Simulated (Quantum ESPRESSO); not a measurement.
Output of a Quantum ESPRESSO run (abridged):

```
     file Mg.pbe-n-kjpaw_psl.0.3.0.UPF: wavefunction(s)  3S renormalized
     file Al.pbe-n-kjpaw_psl.1.0.0.UPF: wavefunction(s)  3S 3P renormalized

     Message from routine setup:
     using ibrav=0 with symmetry is DISCOURAGED, use correct ibrav instead
     G-vector sticks info
     --------------------
     sticks:   dense  smooth     PW     G-vecs:    dense   smooth      PW
     Sum        7075    3545    993               382139   135131   19927

     bravais-lattice index     =            0
     lattice parameter (alat)  =      17.1845  a.u.
     unit-cell volume          =    3954.1762 (a.u.)^3
     number of atoms/cell      =           29
     number of atomic types    =            3
     number of electrons       =        82.00
     number of Kohn-Sham states=           49
     kinetic-energy cutoff     =      40.0000  Ry
     charge density cutoff     =     320.0000  Ry
     scf convergence threshold =      1.0E-10
     mixing beta               =       0.7000
     number of iterations used =            8  plain     mixing
     Exchange-correlation= PBESOL
                           (   1   4  10   8   0   0   0)

     crystal axes: (cart. coord. in units of alat)
               a(1) = (   0.578603  -0.815609   0.000000 )
               a(2) = (   0.578603   0.815609   0.000000 )
               a(3) = (  -0.565782   0.000000   0.825574 )

     reciprocal axes: (cart. coord. in units 2 pi/alat)
               b(1) = (  0.864150 -0.613039  0.592219 )
               b(2) = (  0.864150  0.613039  0.592219 )
               b(3) = ( -0.000000  0.000000  1.211279 )

     ./Mg.pbe-n-kjpaw_psl.0.3.0.UPF
     Pseudo is Projector augmented-wave + core cor, Zval =  2.0
     Shape of augmentation charge: PSQ
     Using radial grid of 1129 points,  4 beta functions with:
     Q(r) pseudized with 0 coefficients

     ./Al.pbe-n-kjpaw_psl.1.0.0.UPF
     Pseudo is Projector augmented-wave + core cor, Zval =  3.0
   [... lines left out ...]
        29        Sn     tau(  29) = (   0.0469197   0.0000000   0.5789996  )

     number of k points=    10  Marzari-Vanderbilt smearing, width (Ry)=  0.0073
                       cart. coord. in units 2pi/alat
        k(    1) = (   0.0000000   0.0000000   0.0000000), wk =   0.0740741
        k(    2) = (   0.0000000   0.0000000   0.4037597), wk =   0.1481481
        k(    3) = (   0.2880499   0.2043463   0.1974062), wk =   0.2962963
        k(    4) = (   0.2880499   0.2043463   0.6011659), wk =   0.2962963
        k(    5) = (   0.2880499   0.2043463  -0.2063535), wk =   0.2962963
        k(    6) = (   0.5760999   0.0000000   0.3948124), wk =   0.1481481
        k(    7) = (   0.5760999   0.0000000   0.7985721), wk =   0.1481481
        k(    8) = (   0.5760999   0.0000000  -0.0089472), wk =   0.1481481
        k(    9) = (  -0.0000000  -0.4086925  -0.0000000), wk =   0.1481481
        k(   10) = (  -0.0000000  -0.4086925   0.4037597), wk =   0.2962963

     Dense  grid:   382139 G-vectors     FFT dimensions: ( 100, 100, 100)

     Smooth grid:   135131 G-vectors     FFT dimensions: (  72,  72,  72)

     Initial potential from superposition of free atoms

     starting charge      80.9577, renormalised to      82.0000
     Self-consistent Calculation

     iteration #  1     ecut=    40.00 Ry     beta= 0.70
     Davidson diagonalization with overlap
     ethr =  1.00E-02,  avg # of iterations =  2.0

     total energy              =   -1148.79620313 Ry
     estimated scf accuracy    <       1.29083943 Ry

     iteration #  2     ecut=    40.00 Ry     beta= 0.70
     Davidson diagonalization with overlap
     ethr =  1.57E-03,  avg # of iterations =  6.6

     total energy              =   -1148.50369547 Ry
     estimated scf accuracy    <       6.22906592 Ry

     iteration #  3     ecut=    40.00 Ry     beta= 0.70
     Davidson diagonalization with overlap
     ethr =  1.57E-03,  avg # of iterations =  3.3

     total energy              =   -1149.50466477 Ry
     estimated scf accuracy    <       0.05148686 Ry

   [... 14 blocks of this kind left out ...]

     iteration # 18     ecut=    40.00 Ry     beta= 0.70
     Davidson diagonalization with overlap
     ethr =  1.31E-12,  avg # of iterations =  2.0

     total energy              =   -1149.53146254 Ry
     estimated scf accuracy    <          5.2E-10 Ry

     iteration # 19     ecut=    40.00 Ry     beta= 0.70
     Davidson diagonalization with overlap
     ethr =  6.40E-13,  avg # of iterations =  2.9
     End of self-consistent calculation

          k = 0.0000 0.0000 0.0000 ( 16915 PWs)   bands (ev):

   -15.9071 -15.8993 -15.8953 -15.8873 -15.8852  -3.8709  -2.4500  -1.8262
    -1.7617  -1.7328  -0.7794  -0.7687  -0.4820  -0.4039  -0.3747  -0.2164
    -0.1940  -0.0875   1.4494   1.7292   1.7712   1.9857   1.9940   2.1954
     3.3761   3.5176   3.6916   3.7612   3.8722   3.9556   4.2021   4.2331
     4.2881   4.3198   4.3236   4.4180   4.5070   4.5719   4.6178   4.7792
     4.8164   4.8401   4.9985   5.0227   5.0684   5.5436   5.9056   5.9333
     6.4608

          k = 0.0000 0.0000 0.4038 ( 16891 PWs)   bands (ev):

   -15.9070 -15.8993 -15.8953 -15.8873 -15.8852  -3.6615  -2.8405  -2.1544
    -1.8815  -1.8454  -0.9312  -0.5381  -0.4739  -0.1975   0.0709   0.1928
     0.6261   0.7179   1.0694   1.1125   1.5417   2.0010   2.1952   2.1989
     2.4336   2.6006   2.8566   3.0225   3.3838   3.5422   3.7644   3.8976
     4.0032   4.2455   4.3868   4.6021   4.8121   4.8449   4.9670   5.1533
     5.2669   5.4602   5.7633   5.8637   5.9423   6.0333   6.2090   6.4166
     6.5940

   [... 8 blocks of this kind left out ...]

     the Fermi energy is     5.4311 ev

!    total energy              =   -1149.53146254 Ry
     estimated scf accuracy    <          5.7E-11 Ry
     smearing contrib. (-TS)   =      -0.00072509 Ry
     internal energy E=F+TS    =   -1149.53073745 Ry

     The total energy is F=E-TS. E is the sum of the following terms:
     one-electron contribution =     -75.00004129 Ry
     hartree contribution      =      74.58725390 Ry
     xc contribution           =    -103.21337678 Ry
     ewald contribution        =    -153.85995129 Ry
     one-center paw contrib.   =    -892.04462199 Ry

     convergence has been achieved in  19 iterations

     Forces acting on atoms (cartesian axes, Ry/au):

     atom    1 type  1   force =    -0.00150459    0.00000000   -0.00072307
     atom    2 type  1   force =     0.00027362    0.00000000   -0.00037153
     atom    3 type  1   force =     0.00071749    0.00000000    0.00067149
     atom    4 type  1   force =    -0.00001032    0.00000000   -0.00049384
     atom    5 type  1   force =     0.00053193    0.00036870   -0.00064071
     atom    6 type  1   force =     0.00053193   -0.00036870   -0.00064071
   [... 18 lines left out ...]
     atom   25 type  2   force =     0.00008431   -0.00049733    0.00061980
     atom   26 type  2   force =     0.00008431    0.00049733    0.00061980
     atom   27 type  2   force =     0.00051115   -0.00096245   -0.00074527
     atom   28 type  2   force =     0.00051115    0.00096245   -0.00074527
     atom   29 type  3   force =    -0.00006028    0.00000000   -0.00116083

     Total force =     0.005553     Total SCF correction =     0.000013

          total   stress  (Ry/bohr**3)                   (kbar)     P=       -8.73
  -0.00005527   0.00000000   0.00000195           -8.13        0.00        0.29
   0.00000000  -0.00005936   0.00000000            0.00       -8.73        0.00
   0.00000195   0.00000000  -0.00006333            0.29        0.00       -9.32

   JOB DONE.
```

Q: Reconstruct the input of this run.

A: Other spellings and defaults could give the same log, and not every line can be read from it: most of the atomic positions stand in the lines left out. The input that was run (DFT, PBEsol, plane waves, SSSP 1.1.2 efficiency (PBE) pseudopotentials):

```fortran
&CONTROL
  calculation = 'scf'
  prefix = 'scf'
  outdir = './work'
  pseudo_dir = './'
  tprnfor = .true.
  tstress = .true.
/
&SYSTEM
  ibrav = 0
  nat = 29
  ntyp = 3
  ecutwfc = 40
  ecutrho = 320
  occupations = 'smearing'
  smearing = 'marzari-vanderbilt'
  degauss = 0.0073499
  input_dft = 'pbesol'
/
&ELECTRONS
  conv_thr = 1.0d-10
  mixing_beta = 0.7
/
ATOMIC_SPECIES
Mg    24.3050  Mg.pbe-n-kjpaw_psl.0.3.0.UPF
Al    26.9815  Al.pbe-n-kjpaw_psl.1.0.0.UPF
Sn   118.7100  Sn_pbe_v1.uspp.F.UPF
ATOMIC_POSITIONS {angstrom}
Mg    3.514997918    0.000000000    4.996210637
Mg   -0.003201710    0.000000000    0.007282230
Mg   -1.761771960    0.000000000    2.593149686
Mg    5.744248603    0.000000000    2.171756293
Mg    4.850345461   -2.085467071    0.019819679
Mg    4.850345461    2.085467071    0.019819679
Mg    3.813179245   -2.310642334    3.004558165
Mg    3.813179245    2.310642334    3.004558165
Mg    3.800090505    5.056059828    4.506199114
Mg    3.800090505   -5.056059828    4.506199114
Mg    1.950683970    4.816940906    7.466763599
Mg    1.950683970   -4.816940906    7.466763599
Mg    1.580481835   -2.910664690    5.129392871
Mg    1.580481835    2.910664690    5.129392871
Mg    1.527183931    4.431858574    2.381965005
Mg    1.527183931   -4.431858574    2.381965005
Al    2.959952213    0.000000000    1.323789364
Al   -2.359301674    0.000000000    6.152358553
Al    7.653420131   -1.359655109    0.061110676
Al    7.653420131    1.359655109    0.061110676
Al    6.272075152   -1.373598768    4.755596736
Al    6.272075152    1.373598768    4.755596736
Al    1.026337449   -1.403117791    2.663494530
Al    1.026337449    1.403117791    2.663494530
Al    4.345690132    4.671570842    1.411251203
Al    4.345690132   -4.671570842    1.411251203
Al   -0.860411749    4.678987682    6.143349608
Al   -0.860411749   -4.678987682    6.143349608
Sn    0.426670153    0.000000000    5.265202714
K_POINTS {automatic}
3 3 3  0 0 0
CELL_PARAMETERS {angstrom}
   5.261600000    -7.416840000     0.000000000
   5.261600000     7.416840000     0.000000000
  -5.145004000     0.000000000     7.507454000
```

The starting cell comes from a database of computed structures (which also holds hypothetical and non-ambient phases and stackings), without a prior relaxation at this level. The off-diagonal (shear) stress in the log is unreliable, a known fault of such runs with PAW files.
